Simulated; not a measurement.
Input and output of a relaxation of the atoms for LiHg (P4mm, 2 atoms in the cell).

Level of theory: LDA (PW92), default PAW files made with PBE (plane waves).

The change in words: one atom moved by 0.15 angstrom; relax: default → atoms; relax.f_tol: default → 0.05 eV/Å. Reference geometry:
```
LiHg
1.0
    3.28482     0.00000     0.00000
    0.00000     3.28482     0.00000
    0.00000     0.00000     3.28482
Li Hg
1 1
Direct
  0.50000   0.50000   0.50000
  0.00000   0.00000   0.00000
```

Reference input (self-consistent single point, DFT, LDA (PW92), plane waves, default PAW files made with PBE): basis.ecutwfc = 420 eV; kpoints.mp_grid.grid = 10 10 10; hamiltonian.xc = lda; hamiltonian.pseudopotentials = {kind: paw} (the program's default PAW files); scf.occupations.method = gaussian; scf.occupations.width = 0.1 eV. This run's input differs from it in these lines:

```diff
@@ -7,3 +7,3 @@
   atoms:
-    - { symbol: Li, position_ang: [1.64241150, 1.64241150, 1.64241150] }
+    - { symbol: Li, position_ang: [1.64241150, 1.64241150, 1.79241294] }
     - { symbol: Hg, position_ang: [0.00000000, 0.00000000, 0.00000000] }
@@ -22,2 +22,4 @@
     width: 0.1 eV
+relax:
+  f_tol: 0.05
 output:
```

Output (repeated stretches shortened):

```
   [... SCF lines of the steps left out ...]
relax step   1: F+E_penalty+E_count = -13724.98925115 eV  Δ(F+E_penalty+E_count) = +0.000e0 eV  max|allowed force component| = 2.312e-1 eV/Å  Δτ_max = 0.0000 Å  (6 SCF iters, dr2 threshold 6.25e-5 eV, accepted)
relax step   2: F+E_penalty+E_count = -13725.00479282 eV  Δ(F+E_penalty+E_count) = -1.554e-2 eV  max|allowed force component| = 7.427e-2 eV/Å  Δτ_max = 0.0991 Å  (4 SCF iters, dr2 threshold 3.34e-6 eV, accepted)
relax step   3: F+E_penalty+E_count = -13725.00658312 eV  Δ(F+E_penalty+E_count) = -1.790e-3 eV  max|allowed force component| = 1.902e-3 eV/Å  Δτ_max = 0.0235 Å  (4 SCF iters, accepted)
the relaxation is at rest under the 8 symmetry operations that the run kept from its start: a minimum is not shown …
Stability not checked: this state was not tested for a lower state beside it, because too few of the mixer's solves of this state at the end of the SCF gave a …
Free energy (F): -13725.006583 eV
Internal energy: -13725.004325 eV  (E = F + TS)
E sigma→0 (E₀):  -13725.005454 eV
Entropy (-TS):   -0.002258 eV (-1.129 meV/atom)
Fermi energy:    10.961272 eV
--- Forces (eV/Å), atoms counted from 1 ---
  atom   1  Li    -0.00000000     0.00000000     0.00191164
   [... lines left out ...]
--- Relaxed structure (3 steps of the walk, 3 accepted, 0 SCFs on fresh bases) ---
  F+E_penalty+E_count = -13725.00658312 eV   max|allowed force component| = 1.902e-3 eV/Å
  atoms:
    - { symbol: Li, position: [0.5000000000000002, 0.5000000000000002, 0.5226415536994699] }
    - { symbol: Hg, position: [1.425244634092065e-97, 0.0, 0.023023445601862497] }
```

The run converged. 

Summary of the result:
| Property | Value |
|---|---|
| Free energy E − TS (on the zero of these files) | -13725.0066 eV |
| Fermi level (on the code's own zero) | 10.96 eV |
| Pressure | -3.42 GPa |
| Largest force (vector length) | 0.002 eV/Å |
| Relaxation steps | 3 |

The starting cell comes from a database of computed structures (which also holds hypothetical and non-ambient phases and stackings), without a prior relaxation at this level. Its lattice was rescaled by up to half a per cent. For this run, on top of that: one atom moved by 0.15 angstrom. The relaxation keeps the symmetry of its start, so its end need not be a minimum. The program's pressure includes its estimate of the finite-basis (Pulay) stress.

Keys are those of the program.
